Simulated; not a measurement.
Cell and atoms of amorphous Si45N60:

```xyz
105
Lattice="10.5361 0.0875 0.0949 0.0875 10.6600 0.0456 0.0949 0.0456 10.5944" Properties=species:S:1:pos:R:3 pbc="T T T"
Si     3.6131     8.5888     1.7736
Si     7.0120     6.9589     4.2353
Si     0.8889     9.8520     8.1602
Si     7.0336     8.6543     1.8161
Si     8.9240     9.1886     7.8144
Si    10.6209    10.1425     5.3364
Si     9.8550     7.4897     4.5914
Si     5.4080     1.4015     9.4466
Si     0.6039     1.8573     3.9263
Si     6.4187     1.3035     1.6960
Si     8.7629     4.9026     9.4802
Si     4.9053     9.5315     4.3029
Si     3.1147     0.2159     8.7888
Si     2.3156     8.3644     4.3427
Si     4.9108     5.7331     8.7035
Si     4.9079     6.7329     0.7605
Si     3.0871     7.7487     9.0625
Si     7.8508     5.7530     1.9116
Si     7.6029     6.4748     6.7723
Si     0.7713     6.3595    10.2587
Si     1.4143     2.8158     1.8105
Si     0.1575     2.7390     9.1850
Si     9.1139     2.8837     1.1151
Si     9.6141     8.9117     0.2673
Si     8.7172     1.9116     4.4492
Si     8.6917     0.4962     1.9173
Si     6.5848     3.3455     7.4870
Si     0.9734     5.2575     8.2093
Si     3.4889     1.5560     0.5189
Si     4.0836     4.1390     6.1166
Si     0.9394     0.4483     1.0683
Si     5.3897     4.2258     3.0855
Si     1.6163     5.9567     5.6574
Si     9.9019     4.5453     3.4778
Si     2.7893     0.4892     4.0519
Si     3.1133     3.4677     8.7526
Si     5.6247     1.9329     4.5912
Si     1.6043     2.0775     6.6950
Si     3.1710     4.6976     0.7344
Si     9.6332     3.9932     6.5809
Si     7.4681     7.2802     9.8027
Si     7.7518     9.9379     5.0489
Si     1.0182     6.7438     2.0663
Si     4.4503     7.0475     6.1685
Si     6.3904     0.7256     7.3535
N     10.4529     2.7355     7.4749
N      6.6462     5.4337     3.2252
N      0.4784     5.0730     6.5337
N     10.1454     5.8215     9.2123
N      8.5043     6.7353     5.3364
N      5.3758     8.0708     1.7439
N      1.6298     0.8201     7.9585
N      6.7651     2.0362     8.6587
N      9.4531     1.8139     2.8551
N      1.8056     6.6184     8.8721
N      8.9425     4.3750     2.0590
N      5.8617     6.6150     9.8473
N      4.2517     7.1302     7.8937
N      5.2875     4.4919     7.4991
N     10.0755     1.1216     5.1686
N      1.5676     5.4523     0.9743
N      6.1855     2.1579     6.2962
N     10.1092    10.2328     1.3165
N      4.4987     5.2409     1.6937
N      7.8930     1.7048     0.9327
N      6.5150     8.8703     4.4404
N      3.9050     8.2776     5.0947
N      7.3373     0.9251     4.5021
N      2.4270     0.1971     0.1987
N      1.9749     1.8247     5.0216
N      3.2670     5.6902     5.8089
N      2.4715     9.2712     8.6181
N      7.8670     8.5594     0.2094
N      0.1240     7.5255     0.7165
N      0.8000     3.5255     3.2217
N      4.4847     0.5505     4.7736
N      8.0171     7.5713     8.1227
N      7.2430    10.3450     2.1358
N     10.4231     6.2521     3.4184
N      1.6991     9.9227     4.6278
N      9.1615     3.6648     4.9269
N      1.0569     7.4411     5.1806
N      1.6039     1.1364     2.5931
N      5.1583     1.1529     0.5533
N      7.9272     7.3952     2.6526
N      3.8684     4.7427     9.6693
N      3.4738     7.6812     0.1838
N      9.2196     3.3754     9.9576
N      3.8296     9.8979     2.9148
N     10.4388     9.4943     6.9199
N      2.9712     3.1830     7.0520
N      9.3675     9.2080     4.5357
N      1.4808     3.8327     9.1390
N      5.9042     2.4984     2.8637
N      0.3224     2.1070     0.5197
N      8.1012     4.6549     7.5644
N      6.1022     6.5895     5.8523
N      2.2925     7.7528     2.6921
N      2.9699     3.0410     1.2232
N      4.7471     3.6227     4.6358
N      9.9789     9.5099     9.2429
N      4.9724     0.1228     8.3306
N      7.7127    10.1835     6.9128
N      7.9357     5.8021     0.1154
N      3.7099     1.9793     9.3874
```

All values below come from PBE, scalar-relativistic without spin-orbit coupling (plane waves to 420 eV, PAW).

Preparation: random packing, a CHGNet melt and quench, and a DFT relaxation. N atoms were pushed apart under 1.9 Å during the dynamics, to hinder bonds among them. The hot cell started wider than the set density and was brought back towards it in steps. It is the lowest in DFT energy of 2 quenches. It is a model cell: composition and starting density were chosen by hand, and all elements were melted together. No dispersion term was used. Its density started from a set value of 2.94 and ended at 2.94 g/cm³. The simulated quench (nominally 600 K/ps over its main leg) is rapid and tends to freeze in more defects than a deposited or slowly cooled glass has. Values belong to this one cell and scatter from quench to quench. The volume was held where the preparation left it and the shape relaxed, at a PBE pressure of -2.5 GPa (tension). Stress components on the final sampling reach 2.5 GPa.

Bonds are counted up to Si-Si 2.60 Å, Si-N 2.22 Å, N-N 1.70 Å. Two cations that share two anions don't count as bonded, nor two that share one unless they lie closer than Si-Si 2.38 Å.

Give the coordination numbers, mean bond lengths and angles.


```json
{
  "Mean coordination of Si by anions": "4.11 (1 with 3, 38 with 4, 6 with 5)",
  "Mean coordination of N": "3.08 (55 with 3, 5 with 4)",
  "Mean Si-N bond": "1.790 Å (spread 0.082 Å, 185 counted)",
  "Bond angle at Si": "mean 108.8°, spread 17.1°",
  "Bond angle at N": "mean 115.4°, spread 16.8°"
}
```

Which atoms depart from the most common coordination of their element?

Si2 has 5 (N47 1.87 Å, N50 1.87 Å, N85 1.88 Å, N97 1.89 Å, N66 1.99 Å); Si9 has 5 (N70 1.76 Å, N60 1.77 Å, N83 1.82 Å, N75 1.82 Å, N54 2.05 Å); Si13 has 5 (N72 1.78 Å, N52 1.81 Å, N102 1.92 Å, N105 1.96 Å, N69 2.09 Å); Si23 has 5 (N65 1.71 Å, N56 1.77 Å, N88 1.81 Å, N95 1.94 Å, N54 2.07 Å); Si33 has 3 (N82 1.66 Å, N71 1.68 Å, N48 1.69 Å); Si35 has 5 (N80 1.78 Å, N70 1.84 Å, N76 1.84 Å, N89 1.97 Å, N83 1.99 Å); Si37 has 5 (N76 1.80 Å, N62 1.81 Å, N94 1.84 Å, N100 1.90 Å, N68 1.99 Å); N54 has 4 (Si25 1.76 Å, Si26 1.79 Å, Si9 2.05 Å, Si23 2.07 Å); N83 has 4 (Si31 1.80 Å, Si9 1.82 Å, Si21 1.86 Å, Si35 1.99 Å); N95 has 4 (Si21 1.83 Å, Si31 1.85 Å, Si23 1.94 Å, Si22 2.03 Å); N96 has 4 (Si40 1.94 Å, Si27 2.00 Å, Si11 2.04 Å, Si19 2.05 Å); N105 has 4 (Si36 1.72 Å, Si29 1.77 Å, Si8 1.79 Å, Si13 1.96 Å).

List the pairs of like atoms that count as bonded by the rules above.

There are none by these rules.
